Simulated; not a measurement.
# KF: band gap against strain

KF (rock salt, Fm-3m, 19.911 Å³/atom at rest, cube axes along x, y and z) under a strain ε along a cube axis (axis z), the other axes held. PBE in a plane-wave DFT program (PAW, default set), 420 eV, 11×11×11 Γ-centred mesh, Fermi-Dirac smearing 0.05 eV; ions are relaxed within the symmetry of each cell. Gaps are the smallest over the k-mesh and a band path, without spin-orbit coupling; in all rows the valence edge lies at Γ and the conduction edge at Γ.

Here s stands for strain and Eg for gap.

| strain (%) | gap (eV) |
|---|---|
| -3.00 | ? |
| -1.50 | 6.023 |
| -1.00 | 6.003 |
| -0.50 | 5.982 |
| 0.00 | 5.961 |

Fit Eg of the 4 rows that show it with a straight line. Means: s -0.75000, Eg 5.9923. About the means, the sum of products is -0.051750 and the sum of squares of s is 1.2500; the slope is their ratio. Least squares gives Eg = 5.9612 - 0.04140·s. Residuals (row less fit): -0.0003, 0.0004, 0.0001, -0.0002; standard error 0.0004 (degrees of freedom: 2). Over these rows the gap moves by -4.1 ± 0.03 eV per unit strain.

Q: Estimate the missing Eg (s = -3.00); what did the run itself give?

A: Eg = 5.9612 - 0.04140 × (-3.0) = 6.0854 eV. The calculation gives 6.081 eV, 0.0044 eV below the prediction (3.7 % of the range of Eg in the table). The row lies outside the fitted rows, so this is an extrapolation. The fitted rows scatter only by rounding.

One order more, fitted to all 7 runs of the series, follows each within 0.001, so the miss is the next term of a smooth law. Rows are the converged runs of the series near zero and its far end; series whose fitted rows scatter by over a few per cent of the range, as at a crossing or softening among them, aren't shown in this form. Most that stay on the fit to the last digits aren't either.
